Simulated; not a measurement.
Antifluorite K2S, treated with PBEsol-D3(BJ) (plane waves, PAW).

Numerical settings: plane-wave cutoff 520 eV, 8×8×8 k mesh, Fermi–Dirac smearing 0.01 eV, scalar-relativistic PAW data made under PBE.

Cell (relaxed at this level):

```cif
data_K2S
_chemical_formula_sum 'K2 S1'
_space_group_name_H-M_alt 'P 1'
_space_group_IT_number 1
_cell_length_a 5.08856
_cell_length_b 5.08856
_cell_length_c 5.08856
_cell_angle_alpha 60.000
_cell_angle_beta 60.000
_cell_angle_gamma 60.000
loop_
_space_group_symop_operation_xyz
  'x, y, z'
loop_
_atom_site_label
_atom_site_type_symbol
_atom_site_fract_x
_atom_site_fract_y
_atom_site_fract_z
_atom_site_occupancy
K1 K 0.25000 0.25000 0.25000 1
K2 K 0.75000 0.75000 0.75000 1
S1 S 0.00000 0.00000 0.00000 1
```

Task: What does this level give for the bulk modulus, band gap, smallest direct gap on the k points sampled and pressure derivative B′ of the bulk modulus?

Result: 
bulk modulus: 22.9 GPa
band gap: 2.49 eV (indirect)
smallest direct gap on the k points sampled: 2.78 eV
pressure derivative B′ of the bulk modulus: 4.4

The computed numbers hold no vibrational or temperature effects.
